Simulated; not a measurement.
## Formation energy of EuO (rock salt, Fm-3m) from the elements: levels of theory

Consider the formation energy of EuO (rock salt, Fm-3m) from the elements. Reaction: Eu (bcc) + 1/2 O2 (gas) → EuO (rock salt). A negative value means that the right-hand side lies lower. The value is per atom of the solid.

EuO (rock salt, Fm-3m), 2 atoms in the cell; metallic (partly filled levels) with PBE; spin state with PBE: net moment 6.9 μB a cell. Conventional cell: a = 5.062 Å, b = 5.062 Å, c = 5.062 Å, α = 90.00°, β = 90.00°, γ = 90.00°.

Eu (bcc, Im-3m), 1 atom in the cell; spin state with PBE: net moment 7.3 μB a cell.

Setting: static, neutral cells (PAW) whose structures rest at the PBE level. The program runs with its default PAW set. Other levels take these structures. The lattices are those relaxed with PBE, so at other levels the solids can be strained, which adds to the spread. A dispersion term (D3(BJ), or D4 for r2SCAN) was computed beside these levels and is taken off wherever the name lacks it. Spin-orbit coupling is left out. Runs with 4f elements can settle in higher electronic states, so these values are less sure. No search over spin orders was made beyond those shown. Where moments are parallel, another order may lie lower.

```
Method      value (eV/atom)
----------  ---------------
PBE                   -2.80
PBE+D3(BJ)            -2.94
LDA                   -3.21
PBEsol                -2.94
RPBE                  -2.60
r2SCAN+D4                 …
```

Task: What belongs in the gaps?

Result: 
- r2SCAN+D4, value (eV/atom): -3.12

The levels shown span 0.61 eV/atom, from LDA (-3.21) to RPBE (-2.60).

Rough cost of one single point on EuO (rock salt), against PBEsol's on the same shared machine and with each level's own mesh and cutoff: r2SCAN about 5 times.
